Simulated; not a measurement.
Start from W in the bcc (W type) structure (space group Im-3m, No. 229; a = 3.184 Å; relaxed with 0.1 eV smearing). Axes: x, y, z lie along the cube axes.

Structures relaxed with PBE (PAW; 420 eV plane waves; no spin-orbit coupling).

Base:

Simulated powder pattern, Cu Kα1, λ = 1.54056 Å (kinematic, ideal powder, no thermal factors, no anomalous dispersion; the 10 strongest lines at most, above 2 %, up to 2θ = 90°):

```csv
2θ (°),I/Imax (%),hkl
40.02,100,(110)
57.88,17,(200)
72.69,36,(211)
86.36,12,(220)
```

The change: biaxial strain −0.83 %, plane normal [111], relaxed out of plane (Cartesian); in-plane vectors clamped, the third vector and the atoms free.

After the change:

Simulated powder pattern, Cu Kα1, λ = 1.54056 Å (kinematic, ideal powder, no thermal factors, no anomalous dispersion; the 10 strongest lines at most, above 2 %, up to 2θ = 90°):

| 2θ (°) | I/Imax (%) | hkl |
|---|---|---|
| 39.93 | 100 | (110) |
| 40.37 | 97 | (1 0 -1) |
| 58.08 | 34 | (200) |
| 72.22 | 18 | (211) |
| 73.10 | 35 | (2 1 -1) |
| 73.39 | 18 | (1 1 -2) |
| 86.14 | 12 | (220) |
| 87.26 | 12 | (2 0 -2) |

The indices refer to the base's conventional cell; one index is shown for lines that coincide. The space group is now R-3m (No. 166).

Whether these cells are dynamically stable was not tested. The final runs are not spin-polarised.
